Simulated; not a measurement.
Where the default PAW files enter, the runs use the earlier of the program's two default sets.

Tunnelling through a barrier is set by its complex band structure: the current falls as exp(−2κd) with the smallest κ.

Consider the following.

```
CELL_PARAMETERS angstrom
      4.55760     0.00000     0.00000
      0.00000     6.97912     0.00000
      2.27880     0.00000     3.94700
ATOMIC_POSITIONS crystal
  Pb 0.00000 0.00000 0.00000
  I  0.66667 0.27082 0.66667
  I  0.33333 0.72918 0.33333
```

Space group of this cell: P-3m1, CdI2 type. The cell was relaxed by PBE-D3(BJ); by r2SCAN its mean pressure is 0.7 GPa.

Transport runs along the normal of the first two printed cell vectors, the (100) plane of the conventional cell.

The gap is the functional's own. No spin-orbit coupling. Mid-gap values are those at the computed energy nearest the middle.

### Question
Predict the band gap and the smallest decay constant κ at mid-gap from r2SCAN.

### Answer
Gap 2.58 eV on a 8×6×8 mesh; κ = 0.205 1/Å, at (0.000, 0.500) of the in-plane reciprocal vectors. At the zone centre the slowest state has κ = 0.27 1/Å.
